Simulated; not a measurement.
# Short convergence ladders for BaSbPt (P-6m2, 3 atoms in the cell)

```
CELL_PARAMETERS angstrom
      4.59084     0.00000     0.00000
     -2.29542     3.97578     0.00000
      0.00000     0.00000     5.01134
ATOMIC_POSITIONS crystal
  Ba 0.00000 0.00000 0.00000
  Sb 0.66667 0.33333 0.50000
  Pt 0.33333 0.66667 0.50000
```

Base method: LDA (PW92), default PAW files made with PBE (plane waves).

Base settings: basis.ecutwfc = 420 eV; kpoints.mp_grid.grid = 8 8 7; hamiltonian.xc = lda; hamiltonian.pseudopotentials = {kind: paw} (the program's default PAW files); scf.occupations.method = gaussian; scf.occupations.width = 0.1 eV.

Core times come from one kind of shared machine, to one figure; runs under 30 s give none.

**Zone-centre phonons against the cutoff**

In this ladder: phonons.method = dfpt.

The mesh stays at the base's, so the ladder's end is converged at best in this setting alone.

Frequencies are those of the unrelaxed cell, without the LO-TO term of polar crystals.

Only quantities that move along the ladder and can be compared are tabulated.

```csv
basis.ecutwfc,highest zone-centre frequency (cm⁻¹),lowest optical frequency (cm⁻¹),core time / last (rough)
210 eV,161.7,55.7,0.2
250 eV,138.4,47.6,0.3
295 eV,161.0,48.6,0.4
355 eV,161.3,48.6,0.4
420 eV,161.0,48.6,0.6
630 eV,160.9,48.7,1
```

Coarsest basis.ecutwfc that holds the highest zone-centre frequency within 5 cm⁻¹ of the last step, with all finer ones: 295 eV, at about 0.4 of the last step's time; the step before is off by 23 cm⁻¹.

Coarsest basis.ecutwfc that holds the lowest optical frequency within 5 cm⁻¹ of the last step, with all finer ones: 250 eV, at about 0.3 of the last step's time; the step before is off by 7.0 cm⁻¹.

**Zone-centre phonons against the mesh**

In this ladder: phonons.method = dfpt.

Frequencies are those of the unrelaxed cell, without the LO-TO term of polar crystals.

Only quantities that move along the ladder and can be compared are tabulated.

| kpoints.mp_grid.grid | highest zone-centre frequency (cm⁻¹) | lowest optical frequency (cm⁻¹) | core time / last (rough) |
|---|---|---|---|
| 2 2 2 | 190.1 | 59.7 | – |
| 4 4 3 | 162.8 | 24.2 | – |
| 5 5 4 | 158.1 | 54.6 | 0.03 |
| 8 8 6 | 161.1 | 48.6 | 0.08 |
| 12 12 10 | 158.0 | 48.2 | 0.3 |
| 15 15 12 | 160.8 | 47.8 | 1 |

Coarsest kpoints.mp_grid.grid that holds the lowest optical frequency within 5 cm⁻¹ of the last step, with all finer ones: 8 8 6, at about 0.08 of the last step's time; the step before is off by 6.9 cm⁻¹.

Coarsest kpoints.mp_grid.grid that holds the highest zone-centre frequency within 10 cm⁻¹ of the last step, with all finer ones: 4 4 3; the step before is off by 29 cm⁻¹.

**The force threshold of a relaxation**

On BaSbPt (P3m1, 3 atoms in the cell): one atom moved by 0.15 angstrom.

In this ladder: relax = atoms.

The mesh stays at the base's, so the ladder's end is converged at best in this setting alone.

Only quantities that move along the ladder and can be compared are tabulated.

| relax.f_tol | free energy less the last step's (meV/atom) | largest force left (eV/Å) | relaxation steps | core time / last (rough) |
|---|---|---|---|---|
| 0.2 eV/Å | 1.16 | 0.0834 | 2 | 0.5 |
| 0.05 eV/Å | 0.00 | 0.0050 | 3 | 0.7 |
| 0.02 eV/Å | 0.00 | 0.0051 | 4 | 0.8 |
| 0.005 eV/Å | 0.00 | 0.0003 | 4 | 0.9 |
| 0.001 eV/Å | 0.00 | 0.0003 | 5 | 1 |

Coarsest relax.f_tol that holds the largest force left within 0.02 eV/Å of the last step, with all finer ones: 0.05 eV/Å; the step before is off by 0.083 eV/Å.

Coarsest relax.f_tol that holds the free energy within 0.5 meV/atom of the last step, with all finer ones: 0.05 eV/Å; the step before is off by 1.2 meV/atom.

On the base run: the starting cell comes from a database of computed structures (which also holds hypothetical and non-ambient phases and stackings), without a prior relaxation at this level. Its lattice was rescaled by up to half a per cent. Spin polarisation is off. In the base run, with a pressure of about -5 GPa the cell is away from its equilibrium volume at this level.

Keys are those of the program.
